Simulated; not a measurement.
Output of an unnamed-code run (abridged):

```
WARN basis.ecutwfc = 420 eV, the default
Pseudopotentials: kind: paw
Pseudopotential: Zr, paw, valence charge 12
Pseudopotential: Ge, paw, valence charge 14
Pseudopotential: Se, paw, valence charge 16
Crystal: 6 atoms, lattice volume = 107.698 Å³
Basis set: ecut = 420 eV, 2083 PW (Γ)
Bands: 51, of which v1, the nominal top of the filled ones, is band 42 counted from 1 (41 counted from 0)
Symmetry: 16 space group operations
Space group: P4/nmm (ITA 129), of the structure as read, at distance tolerance 4.8e-5 Å
k-points: 20 of 108
PAW frozen core: Zr, regenerated for the run's functional, and the local potential with it
PAW frozen core: Ge, regenerated for the run's functional, and the local potential with it
PAW frozen core: Se, regenerated for the run's functional, and the local potential with it
Initial density: superposition of atomic densities (chi_scale 0.1, normalization cell, long waves kept (reshape's long-wave potential 0.49 eV rms))
Initial wavefunctions: pseudopotential atomic-orbital guess
Eigensolver: davidson
Functional: x = slater, c = lda
SCF iter   1: F=—  HF=-27369.044104 eV  |F-HF|=—  |Δ(HF+E_count)|=         —  Δρ=9.56e-2  dr2=6.31e1  ethr=3.10e-3  ⟨swp⟩=6.2  Hψ=3996  notcnv=0
all-band conjugate gradients solve this SCF's bands
preconditioner: auto → Kerker (q_TF=auto, 2.618 Å⁻¹)
SCF iter   2: F=—  HF=-27363.156314 eV  |F-HF|=—  |Δ(HF+E_count)|=    5.89e0  Δρ=4.38e-2  dr2=1.97e1  ethr=3.10e-3  ⟨swp⟩=3.1  Hψ=2257  notcnv=0  defer=41
SCF iter   3: F=—  HF=-27360.775494 eV  |F-HF|=—  |Δ(HF+E_count)|=    2.38e0  Δρ=2.09e-2  dr2=4.87e0  ethr=3.10e-3  ⟨swp⟩=3.1  Hψ=2197  notcnv=0  defer=40
SCF iter   4: F=—  HF=-27360.053477 eV  |F-HF|=—  |Δ(HF+E_count)|=   7.22e-1  Δρ=9.79e-3  dr2=5.40e-1  ethr=3.10e-3  ⟨swp⟩=3.4  Hψ=1565  notcnv=0  defer=35
SCF iter   5: F=—  HF=-27359.953155 eV  |F-HF|=—  |Δ(HF+E_count)|=   1.00e-1  Δρ=4.83e-3  dr2=4.38e-2  ethr=6.43e-4  ⟨swp⟩=2.6  Hψ=1417  notcnv=0  defer=35
SCF iter   6: F=—  HF=-27359.940375 eV  |F-HF|=—  |Δ(HF+E_count)|=   1.28e-2  Δρ=1.08e-3  dr2=1.50e-3  ethr=5.21e-5  ⟨swp⟩=2.0  Hψ=1979  notcnv=0  defer=35
SCF iter   7: F=—  HF=-27359.939941 eV  |F-HF|=—  |Δ(HF+E_count)|=   4.34e-4  Δρ=3.94e-4  dr2=2.40e-4  ethr=1.78e-6  ⟨swp⟩=2.0  Hψ=1786  notcnv=0  defer=35
SCF iter   8: F=—  HF=-27359.939820 eV  |F-HF|=—  |Δ(HF+E_count)|=   1.20e-4  Δρ=1.78e-4  dr2=4.88e-5  ethr=2.86e-7  ⟨swp⟩=2.0  Hψ=1465  notcnv=0  defer=35
SCF iter   9: F=—  HF=-27359.939790 eV  |F-HF|=—  |Δ(HF+E_count)|=   3.07e-5  Δρ=5.97e-5  dr2=5.50e-6  ethr=5.81e-8  ⟨swp⟩=2.0  Hψ=1477  notcnv=0  defer=35
SCF iter  10: F=—  HF=-27359.939788 eV  |F-HF|=—  |Δ(HF+E_count)|=   1.42e-6  Δρ=1.43e-5  dr2=3.60e-7  ethr=6.55e-9  ⟨swp⟩=2.0  Hψ=1461  notcnv=0  defer=35
SCF iter  11: F=-27359.939788 eV  HF=-27359.939788 eV  |F-HF|=6.40e-9  |Δ(HF+E_count)|=   7.73e-8  Δρ=3.48e-6  dr2=1.35e-8  ethr=1.19e-10  ⟨swp⟩=10.9  Hψ=4723  notcnv=0
SCF 1 converged in 11 iterations: F = -27359.939788 eV  dr2 = 1.35e-8
SCF converged after 11 iterations
Free energy (F): -27359.939788 eV
Harris-Foulkes:  -27359.939788 eV  (|F-HF|=6.40e-9)
Internal energy: -27359.933013 eV  (E = F + TS)
E sigma→0 (E₀):  -27359.936401 eV
Entropy (-TS):   -0.006775 eV (-1.129 meV/atom)
Fermi energy:    14.453629 eV
--- Per-component energies (eV) ---
  E_band       = -933.754664
  E_kinetic    = 1056.291780
  E_local      = -9398.474574  (includes V_loc(G=0)·N_el)
  E_nonlocal   = -101.888422
  E_hartree    = 4687.058694
  E_xc         = -628.744748
  E_vxc        = -689.425194  (∫ρ·V_xc dr)
  E_paw        = -13678.696532  (= ΣΔE_a)
  E_vpaw       = -1174.376331  (= ΣTr[D̂ρ^β])
  E_aug_tail   = -0.000737  (compensation charges beyond the density's cutoff)
  E_ewald      = -9304.470649
  E_core_change = 8.992173  (= ΣΔE_core)
  E_smearing   = -0.006775  (= −TS)
  E_closure    = -0.000000  (closes the sum)
  Σ components = -27359.939788   (vs F -27359.939788, Δ=0.00e0)
--- Forces (eV/Å), atoms counted from 1 ---
  atom   1  Zr    -0.00000000     0.00000000    -0.25534521
  atom   2  Zr     0.00000000     0.00000000     0.25534521
  atom   3  Ge     0.00000000     0.00000000     0.00000000
  atom   4  Ge    -0.00000000     0.00000000    -0.00000000
  atom   5  Se     0.00000000     0.00000000    -0.13619309
  atom   6  Se    -0.00000000     0.00000000     0.13619309
  max |Σ_I F_I| component: 0.00e0 eV/Å
--- Stress (GPa, compression-positive) ---
        2.706994      -0.000000       0.000000
       -0.000000       2.706994      -0.000000
        0.000000      -0.000000       2.365442
  P = ⅓ Tr σ = 2.5931 GPa (25.931 kbar)
  The stress holds the Pulay correction. Without it, at fixed plane waves, as pw.x and ABINIT print it: P = 2.5622 GPa
--- Band table (eV; the first three rows and the last of 20) ---
  k-point 0: bands = ["-34.8306", "-34.8304", "-33.9736", "-33.9712", "-33.9647", "-33.9633", "-33.9535", "-33.9535", "-33.9506", "-33.9506", "-33.9477", "-33.9475", "-13.0324", "-12.9859", "-12.9093", "-12.9093", "-12.9082", "-12.9082", "-10.4139", [...]
  k-point 1: bands = ["-34.8309", "-34.8301", "-33.9736", "-33.9712", "-33.9647", "-33.9633", "-33.9535", "-33.9535", "-33.9506", "-33.9506", "-33.9478", "-33.9475", "-13.0234", "-12.9950", "-12.9123", "-12.9123", "-12.9053", "-12.9053", "-10.4139", [...]
  k-point 2: bands = ["-34.8278", "-34.8277", "-33.9736", "-33.9715", "-33.9644", "-33.9632", "-33.9533", "-33.9531", "-33.9508", "-33.9505", "-33.9478", "-33.9476", "-13.0246", "-12.9832", "-12.9621", "-12.9620", "-12.9032", "-12.9022", "-10.3833", [...]
  k-point 19: bands = ["-34.8128", "-34.8128", "-33.9667", "-33.9667", "-33.9622", "-33.9622", "-33.9542", "-33.9542", "-33.9506", "-33.9506", "-33.9480", "-33.9480", "-13.0768", "-13.0768", "-13.0688", "-13.0688", "-12.9626", "-12.9626", [...]
```

The structure:

```
CELL_PARAMETERS angstrom
      3.63083     0.00000     0.00000
      0.00000     3.63083     0.00000
      0.00000     0.00000     8.16948
ATOMIC_POSITIONS crystal
  Zr 0.00000 0.50000 0.73901
  Zr 0.50000 0.00000 0.26099
  Ge 0.00000 0.00000 0.00000
  Ge 0.50000 0.50000 0.00000
  Se 0.50000 0.00000 0.62245
  Se 0.00000 0.50000 0.37755
```

### Question
Write an input that gives this output.

### Answer
Other spellings and defaults could give the same log, and not every line can be read from it. The input that was run (DFT, LDA (PW92), plane waves, PAW files made with PBE):

Unnamed-code input:
```yaml
crystal:
  lattice:
    - [3.630830, 0.000000, 0.000000]
    - [0.000000, 3.630830, 0.000000]
    - [0.000000, 0.000000, 8.169483]
  atoms:
    - { symbol: Zr, position: [0.000000, 0.500000, 0.739010] }
    - { symbol: Zr, position: [0.500000, 0.000000, 0.260990] }
    - { symbol: Ge, position: [0.000000, 0.000000, 0.000000] }
    - { symbol: Ge, position: [0.500000, 0.500000, 0.000000] }
    - { symbol: Se, position: [0.500000, 0.000000, 0.622450] }
    - { symbol: Se, position: [0.000000, 0.500000, 0.377550] }
kpoints:
  mp_grid:
    grid: [6, 6, 3]
hamiltonian:
  xc: lda
  pseudopotentials:
    paw: { folder: ./paw }
    kind: paw
scf:
  occupations:
    method: gaussian
    width: 0.1
output:
  forces: true
  eigenvalues: true
  stress: true
```

The starting cell comes from a database of computed structures (which also holds hypothetical and non-ambient phases and stackings), without a prior relaxation at this level. Its lattice was rescaled by a random factor within 2.5 % of one. The unnamed code's pressure includes its estimate of the finite-basis (Pulay) stress.

The unnamed code is a program for electronic structure.
